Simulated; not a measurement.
**Carrier properties of AlP (R3m)**

Input:

```
CELL_PARAMETERS angstrom
     -0.06511     2.68854     2.68854
      2.68854    -0.06511     2.68854
      2.68854     2.68854    -0.06511
ATOMIC_POSITIONS crystal
  Al 0.99796 0.99796 0.99796
  P  0.25204 0.25204 0.25204
```

The numbers are results of PBE with spin-orbit coupling, rigid bands (plane waves, PAW), not measurements. Condition of this run: uniaxial stress along [111] of 4.2 GPa (compression positive) (the target of the relaxation). Cell: cell and atoms relaxed with PBEsol, then loaded as said.

```yaml
band_gap: 1.32 eV
electron conductivity mass (300 K, dilute): 0.34 mₑ
hole conductivity mass (300 K, dilute): 0.46 mₑ
effective density of states N_c (300 K): 1.8e19 cm⁻³
effective density of states N_v (300 K): 1.4e19 cm⁻³
density_of_states_mass_electrons: 0.81 mₑ
density_of_states_mass_holes: 0.68 mₑ
Seebeck coefficient, n-type 1e19 cm⁻³, 300 K: -268 μV/K
best n-type power factor at 300 K for τ = 10 fs (best axis; densities from 1e16 to 1e21 cm⁻³ tried, whether or not they can be reached): 8.5 μW/(cm·K²) at 1e20 cm⁻³
Seebeck coefficient, p-type 1e19 cm⁻³, 300 K: 262 μV/K
```

Rigid bands; masses and Seebeck coefficients take one relaxation time τ for all states and one kind of carrier; polarons and phonon drag are left out. Geometry: cell and atoms relaxed with PBEsol.
